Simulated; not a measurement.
Functionals compared on the (111)A surface of zinc-blende GaAs (in the relaxation like top atoms buckled by 1.6 Å), Ga-terminated, started as the ideal 1x1 in a 2x2 cell and no longer 1x1 once buckled (bottom of the slab: 3 H on 4 bottom sites), in the program (plane waves, PAW). The structure was relaxed with PBE; the other rows are single points on it. Cutoff 420 eV (500 eV for r2SCAN).

Model: 35-atom slab, 12.3 Å thick at the start with caps and adatoms (thin: gaps and levels are the slab's own), 3x3x1 mesh, Fermi-Dirac 0.025 eV, dipole correction, 8 atoms held, the rest relaxed; start symmetry kept, larger cells not searched; spin-polarised, no spin-orbit, no U. The slab shows no gap on its mesh. The starting moment vanished. In PBE it is, or lies within 0.01 eV a 1x1 cell of, the lowest of the 2 structures of its composition computed so far; subsurface sites and larger cells were not tried. These notes are the PBE run's. r2SCAN: The program's check for a lower electronic state was not made.

| functional | work function of the top face (eV) | rough cost of the single point |
|---|---|---|
| PBE | 3.12 | – |
| r2SCAN | ? | very roughly 21 core-minutes |

Task: Some entries are withheld; supply them.

Result: 
- r2SCAN, work function of the top face (eV): 3.08

The program is a quantum-chemistry and plane-wave code.
